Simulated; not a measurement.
**How the smallest direct gap on the k points sampled of TeO2 (P2₁2₁2₁, No. 19) moves with the method**

No measured value is used here.

```tsv
level (code)	value (eV)	cell (Å³/atom)
LDA	3.03	15.23
LDA+SOC	2.90	15.23
PBEsol	3.02	15.14
r²SCAN	3.51	15.23
HSE06	4.62	16.45
```

Computed values are for a static lattice. Levels without +SOC have no spin–orbit coupling; where heavier elements are present it shifts gaps, mostly down, and can invert bands.  Values are at the measured cell; PBEsol at the level's own relaxed cell; HSE06 at the level's own equilibrium cell. Cutoffs and k meshes differ between the levels. The program's density-functional and Hartree–Fock values are scalar-relativistic unless marked +SOC, with PAW data made under PBE.

The program is a code for electronic structure.
